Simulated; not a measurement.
## Hypothetical ReO3 type ScCl3, pressure series

Base system: ScCl$_{3}$ in the ReO3 type structure (space group Pm-3m, No. 221; a = 4.9632 Å; a hypothetical phase, not in the database extracts checked).

Cell and atoms are relaxed at each pressure.

All numbers come from DFT with r2SCAN, PAW potentials and a 500 eV plane-wave cutoff, no SOC.

| case | volume per atom | smallest direct gap | band gap |
|---|---|---|---|
| base | 30.56 Å³ | 3.65 eV | 3.05 eV |
| pressure −2 GPa | 32.08 Å³ | 3.55 eV | 2.98 eV |
| pressure −1 GPa | 31.27 Å³ | 3.61 eV | 3.02 eV |
| pressure 0.3 GPa | 30.36 Å³ | 3.66 eV | 3.06 eV |
| pressure 0.7 GPa | 30.11 Å³ | 3.68 eV | 3.07 eV |
| pressure 1.5 GPa | 29.65 Å³ | 3.70 eV | 3.09 eV |
| pressure 3 GPa | 28.86 Å³ | 3.74 eV | 3.12 eV |
| pressure 5 GPa | ? | ? | ? |
| pressure 7.5 GPa | 26.99 Å³ | 3.80 eV | 3.16 eV |
| pressure 10 GPa | 26.17 Å³ | 3.82 eV | 3.16 eV |

Question: Fill in the withheld entries from the trend.

Answer: 
- pressure 5 GPa, volume per atom: 27.96 Å³
- pressure 5 GPa, smallest direct gap: 3.78 eV
- pressure 5 GPa, band gap: 3.14 eV

Load acts through the strain it causes; cell and atoms are relaxed under it. Whether these cells are dynamically stable was not tested. Competing high-pressure phases were not computed. All final runs are without spin polarisation.
